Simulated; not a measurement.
The slab is Cu(111), 3x3 cell, 3 layers, lowest layer fixed; cell 7.6 x 7.6 Å at 60°; about 4 Å thick over the host's atoms, 9 atoms held. These are PBE-D3(BJ) (plane waves to 420 eV, PAW) values and carry that method's errors. Sampling: 4x4x1 k points. The slab states were run without spin polarisation. No Hubbard U. A thicker slab, a larger cell or a denser mesh can move such energies by a tenth of an eV or more. Each barrier is the saddle point's height over the relaxed start (climbing-image NEB, finished by a saddle search where needed); no vibrational corrections are included. A partial Hessian shows a single imaginary mode at the top, within the atoms moved. The ends were relaxed from one prepared geometry each.

Consider this step: the adsorbed fragment of CF2 loses a further F (ending with Cu(6)-C(a0), Cu(9)-F(a2), Cu(12)-F(a2), Cu(18)-F(a2), Cu(24)-F(a1)), starting from the product of an earlier step (CF2 dissociates at its C-F bond, F on Cu and C on Cu (to a Cu site 2.5 Å from the first)).

The tables leave out the nine held atoms and Cu(19), a free atom of the middle layer.

Start:

| atom | x (Å) | y (Å) | z (Å) |
|---|---|---|---|
| Cu(0) | -0.035 | 0.019 | 5.192 |
| Cu(1) | -1.255 | -5.091 | 3.092 |
| Cu(3) | -2.570 | -4.381 | 5.170 |
| Cu(4) | 0.006 | -2.906 | 3.092 |
| Cu(6) | -1.272 | -2.132 | 5.167 |
| Cu(7) | 1.265 | -0.726 | 3.019 |
| Cu(9) | 2.559 | -0.005 | 5.164 |
| Cu(10) | 1.251 | -5.081 | 3.074 |
| Cu(12) | 0.041 | -4.385 | 5.168 |
| Cu(13) | -1.264 | -9.453 | 3.060 |
| Cu(15) | 1.287 | -2.213 | 5.175 |
| Cu(16) | -0.002 | -7.268 | 3.058 |
| Cu(18) | 1.258 | -6.539 | 5.112 |
| Cu(21) | 2.514 | -4.364 | 5.111 |
| Cu(22) | 1.273 | -9.461 | 3.079 |
| Cu(24) | -0.005 | -8.727 | 5.098 |
| Cu(25) | 2.534 | -7.280 | 3.084 |
| C(a0) | 1.262 | -0.715 | 6.388 |
| F(a1) | -1.260 | -3.629 | 6.626 |
| F(a2) | 1.260 | -0.725 | 7.706 |

End:

| atom | x (Å) | y (Å) | z (Å) |
|---|---|---|---|
| Cu(0) | -0.045 | 0.109 | 5.075 |
| Cu(1) | -1.261 | -5.105 | 3.101 |
| Cu(3) | -2.499 | -4.368 | 5.105 |
| Cu(4) | -0.017 | -2.913 | 3.107 |
| Cu(6) | -0.969 | -2.016 | 6.077 |
| Cu(7) | 1.265 | -0.725 | 3.066 |
| Cu(9) | 2.245 | -0.161 | 6.090 |
| Cu(10) | 1.250 | -5.099 | 3.056 |
| Cu(12) | -0.012 | -4.343 | 5.116 |
| Cu(13) | -1.240 | -9.449 | 3.030 |
| Cu(15) | 1.333 | -2.279 | 5.076 |
| Cu(16) | -0.012 | -7.269 | 3.102 |
| Cu(18) | 1.274 | -6.571 | 5.116 |
| Cu(21) | 2.527 | -4.362 | 5.041 |
| Cu(22) | 1.284 | -9.443 | 3.088 |
| Cu(24) | 0.009 | -8.712 | 5.105 |
| Cu(25) | 2.509 | -7.289 | 3.106 |
| C(a0) | 0.635 | -1.090 | 6.325 |
| F(a1) | -2.561 | -2.933 | 6.698 |
| F(a2) | 3.840 | 0.759 | 6.685 |

Question: Give the geometry at the top of the path.

Answer: 
| atom | x (Å) | y (Å) | z (Å) |
|---|---|---|---|
| Cu(0) | -0.08 | 0.12 | 5.10 |
| Cu(1) | -1.26 | -5.11 | 3.11 |
| Cu(3) | -2.57 | -4.36 | 5.16 |
| Cu(4) | -0.02 | -2.92 | 3.08 |
| Cu(6) | -1.19 | -2.07 | 5.34 |
| Cu(7) | 1.26 | -0.73 | 3.07 |
| Cu(9) | 2.48 | -0.05 | 5.21 |
| Cu(10) | 1.25 | -5.08 | 3.07 |
| Cu(12) | 0.03 | -4.43 | 5.17 |
| Cu(13) | -1.24 | -9.46 | 3.02 |
| Cu(15) | 1.34 | -2.31 | 5.07 |
| Cu(16) | -0.02 | -7.27 | 3.07 |
| Cu(18) | 1.23 | -6.55 | 5.10 |
| Cu(21) | 2.52 | -4.37 | 5.09 |
| Cu(22) | 1.30 | -9.45 | 3.10 |
| Cu(24) | 0.03 | -8.74 | 5.09 |
| Cu(25) | 2.51 | -7.29 | 3.07 |
| C(a0) | 0.44 | -1.22 | 6.22 |
| F(a1) | -1.31 | -3.76 | 6.61 |
| F(a2) | 2.21 | -0.43 | 7.08 |
It lies 1.95 eV over the start.
